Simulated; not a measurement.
Starting geometry of a relaxation of a model of amorphous Si24O49Be, as a machine-learned potential (CHGNet) left it. It is a model cell: composition and starting density were chosen by hand, and all elements were melted together.

```xyz
74
Lattice="10.3393 0.0000 0.0000 0.0000 10.3393 0.0000 0.0000 0.0000 10.3393" Properties=species:S:1:pos:R:3 pbc="T T T"
Si     5.5892     7.5992     3.4017
Si     8.1774    10.1381     6.5315
Si    10.2945     5.6148     4.1287
Si     3.5983     0.4113     7.2984
Si    10.2124     8.2537     5.4926
Si     2.5903     4.0018     3.9823
Si     6.1012     2.3661     1.5760
Si     1.6079     1.3700     9.3651
Si     5.1732     5.0648     4.9385
Si     8.0711     7.6809     1.2594
Si     9.9105     2.0574     5.7411
Si     7.0360     8.3254     8.8501
Si     3.0461     2.1745     1.8054
Si     1.4838     8.9163     8.2428
Si     7.8320     3.6455     3.9194
Si     3.7966     4.7838     7.8115
Si     2.4173     1.3162     4.7193
Si     4.7532    10.2834     2.7577
Si     3.4251     8.0808     1.4646
Si     0.6050     3.9061     8.1380
Si     6.3083     3.3615     9.0062
Si     3.8219     7.7052     8.8593
Si     0.4736     8.0238     2.5853
Si     8.4656     5.6885     9.3420
O      4.1871     7.2390     2.6315
O      6.5039     4.1450     4.7225
O      7.3096     4.5743     9.4329
O      5.4173     8.2975     8.6460
O      2.1763     4.3993     7.9335
O      4.4981     4.6184     6.3359
O      2.1186     3.2617     2.5660
O      6.9413     7.4649     2.4722
O      3.9117     7.3602     0.1235
O      9.4744     0.8353     6.7108
O      5.0769     0.7699     7.4942
O      2.6640     1.4696     8.1311
O      8.6163     6.2964     0.5438
O      7.8596     6.9337     8.4506
O      3.2779     0.9584     3.1467
O      5.6510     6.6349     4.7196
O     10.0565     6.6258     5.3914
O      5.9685     0.9039     2.3278
O      3.9638     4.8439     3.8214
O      1.9594     7.6367     9.0531
O      0.8006     1.4393     4.7449
O      7.2230     3.1671     2.4559
O      3.0127     2.7821     4.9948
O      9.4017     8.4527     1.8677
O      6.4070     2.3474    10.3374
O      8.7356     2.5287     4.7041
O      2.3374     1.4876     0.5286
O      4.5040     2.8443     1.6442
O      7.0103     0.6383     5.8592
O      0.6021     8.7299     4.0787
O      7.7506     9.5131     7.9921
O      3.9197     6.3807     7.9560
O      7.3655     8.5993     0.1144
O      8.9159     4.8558     3.7257
O      9.8803     5.0397     8.7224
O      4.7374     3.9466     8.8701
O      3.1652     9.2400     7.9106
O      0.7436     8.6755     6.8211
O      3.0508     0.2505     5.7331
O      0.0767     3.2943     6.6966
O      0.4338     6.4088     2.7935
O      1.2587     4.7147     4.5396
O      5.2919     9.1983     3.8299
O      8.7381     8.9063     5.5914
O      0.9430    10.2079     9.1358
O      4.0880     9.6016     1.4528
O      1.8293     8.3254     1.7252
O      0.6123     2.6486     9.2280
O      6.8320     2.6638     7.6792
Be     6.2934     1.4545     6.9321
```

All values below come from PBE, scalar-relativistic without spin-orbit coupling (plane waves to 420 eV, PAW). Sampling: the zone centre alone; Fermi-Dirac width 0.02 eV; no spin polarisation. The cell may change its shape at fixed volume.

Bonds are counted up to Si-Si 2.60 Å, Si-O 2.02 Å, Si-Be 2.28 Å, O-O 1.58 Å, O-Be 1.94 Å, Be-Be 2.11 Å. Two cations that share two anions don't count as bonded, nor two that share one unless they lie closer than Si-Si 2.38 Å, Si-Be 2.21 Å, Be-Be 2.05 Å.

What does the relaxation do?

The energy falls by 27 meV/atom in 21 steps, and the largest force component goes from 0.25 to 0.028 eV/Å. Self-consistency was reached. The cell changes its shape strongly: its edges, all 10.3393 Å at the start, end at about 9.78, 11.02 and 10.25 Å, so the energy gained comes from the cell and the atoms together. Stress components of up to 0.9 GPa stay. Mean coordination at one set of cut-offs (metal atoms count anions alone where O, N, F or Cl are present): Si 4.04 to 4.00, O 2.04 to 2.02, Be 3.00 to 3.00.

How do the atoms move (Å, apart from the cell's own change and a common shift)?


| atom | dx | dy | dz |
|---|---|---|---|
| O63 | 0.64 | 0.62 | -0.10 |
| O56 | -0.02 | -0.47 | 0.73 |
| O61 | -0.15 | 0.36 | -0.66 |
| O25 | -0.29 | 0.30 | 0.37 |
| O44 | 0.38 | 0.39 | -0.11 |
| O35 | 0.10 | 0.02 | 0.51 |
| Si22 | 0.12 | -0.34 | 0.29 |
| O60 | -0.01 | -0.36 | -0.24 |
| O30 | -0.11 | 0.40 | 0.01 |
| Si17 | 0.25 | 0.30 | -0.02 |
| O33 | 0.16 | -0.03 | 0.31 |
| O47 | 0.13 | 0.27 | -0.11 |
| Si14 | 0.16 | 0.20 | -0.18 |
| O62 | -0.18 | -0.20 | 0.14 |
| O73 | 0.27 | -0.13 | 0.00 |
| O28 | -0.07 | -0.25 | -0.13 |
| Be74 | 0.07 | -0.11 | 0.25 |
| O49 | 0.25 | 0.11 | -0.02 |
| O27 | -0.17 | 0.08 | -0.16 |
| O53 | -0.17 | -0.14 | 0.11 |
| O32 | -0.21 | -0.10 | -0.07 |
| Si4 | 0.12 | 0.21 | -0.02 |
| O48 | -0.18 | -0.12 | 0.10 |
| O67 | 0.18 | 0.12 | -0.06 |
| O42 | 0.09 | -0.01 | -0.20 |
| O54 | 0.03 | -0.20 | 0.08 |
| Si9 | 0.02 | 0.22 | 0.01 |
| O34 | 0.01 | -0.16 | -0.15 |
| O64 | -0.11 | -0.17 | 0.04 |
| O26 | 0.04 | 0.17 | 0.12 |
| O71 | -0.18 | -0.02 | -0.10 |
| Si1 | -0.08 | 0.13 | 0.12 |
| O43 | 0.08 | 0.14 | -0.11 |
| Si19 | -0.08 | 0.09 | 0.16 |
| O39 | 0.07 | 0.17 | -0.06 |
| O45 | 0.17 | 0.04 | 0.08 |
| Si20 | -0.09 | -0.16 | 0.02 |
| O68 | -0.14 | -0.06 | -0.11 |
| Si6 | 0.06 | 0.14 | -0.11 |
| O55 | 0.01 | -0.18 | -0.05 |
| O41 | -0.18 | -0.01 | -0.03 |
| Si10 | -0.14 | -0.10 | -0.04 |
| O36 | -0.08 | 0.12 | -0.10 |
| O57 | -0.09 | -0.13 | -0.06 |
| O66 | 0.06 | 0.16 | 0.02 |
| O29 | -0.07 | -0.14 | -0.05 |
| O58 | 0.06 | -0.15 | -0.02 |
| Si5 | -0.09 | -0.13 | 0.04 |
| Si12 | 0.02 | -0.13 | -0.09 |
| Si23 | -0.10 | -0.11 | 0.05 |
| Si16 | -0.03 | -0.15 | 0.05 |
| O72 | -0.14 | -0.04 | 0.04 |
| Si21 | 0.10 | -0.08 | -0.07 |
| O40 | 0.02 | 0.13 | 0.06 |
| Si2 | -0.06 | -0.12 | -0.04 |
| Si18 | 0.11 | 0.04 | -0.06 |
| O37 | -0.11 | -0.04 | -0.04 |
| Si11 | -0.03 | -0.12 | 0.01 |
| O46 | -0.03 | -0.07 | 0.10 |
| O38 | 0.05 | -0.07 | -0.09 |
| O52 | 0.02 | -0.03 | -0.11 |
| O31 | -0.03 | 0.09 | -0.06 |
| O59 | -0.04 | -0.11 | 0.01 |
| Si24 | -0.08 | -0.04 | -0.06 |
| O70 | -0.08 | -0.02 | 0.07 |
| Si7 | 0.08 | -0.04 | -0.05 |
| O69 | 0.04 | 0.06 | -0.07 |
| O50 | -0.06 | -0.07 | 0.01 |
| Si8 | -0.07 | 0.01 | -0.06 |
| O65 | -0.08 | -0.01 | -0.02 |
| Si13 | -0.05 | 0.05 | -0.05 |
| Si15 | 0.01 | -0.03 | 0.07 |
| O51 | -0.07 | 0.01 | -0.02 |
| Si3 | -0.04 | 0.02 | -0.02 |
